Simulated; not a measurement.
Start from WSe$_{2}$ in the 2H-MoS2 type structure (space group P6_3/mmc, No. 194; layered, stacked along the Cartesian z axis).

```
WSe2
1.0
    3.29989     0.00000     0.00000
   -1.64994     2.85779     0.00000
    0.00000     0.00000    13.15129
W Se
2 4
Cartesian
  0.00000   1.90519   3.28782
  1.64994   0.95260   9.86347
  0.00000   1.90519   8.19802
  1.64994   0.95260   1.62237
  1.64994   0.95260   4.95328
  0.00000   1.90519  11.52892
```

Cartesian axes are those of the cell as printed.

Method: r2SCAN+rVV10, scalar-relativistic without spin-orbit coupling.

For the base:

| Property | Result |
|---|---|
| Width of the top valence band | 1.58 eV |
| Band gap | 1.12 eV |
| Valence-band top at Γ | 0.00, -1.06, -1.29 eV |
| Gap character | indirect, Γ → k = (0.182, 0.182, 0) in the run's primitive reciprocal basis |

The change: biaxial strain −1.83 %, plane normal [001], relaxed out of plane (Cartesian); in-plane vectors clamped, the third vector and the atoms free.

Task: How does this affect the width of the top valence band, band gap, valence-band top at Γ and gap character?

Result: The width of the top valence band falls by 0.21 eV (1.58 eV → 1.37 eV); the band gap goes up by 0.07 eV (1.12 eV → 1.19 eV); the valence-band top at Γ (three highest levels, from the VBM) goes from 0.00, -1.06, -1.29 eV to 0.00, -1.15, -1.29 eV; the gap character doesn't change: it stays indirect, from Γ to the same mesh point on the line Γ–K, k = (0.182, 0.182, 0) in the reciprocal basis of the cell as printed.

Spin-orbit coupling, missing from the scalar runs, can matter with W. Stability against distortions was not tested.
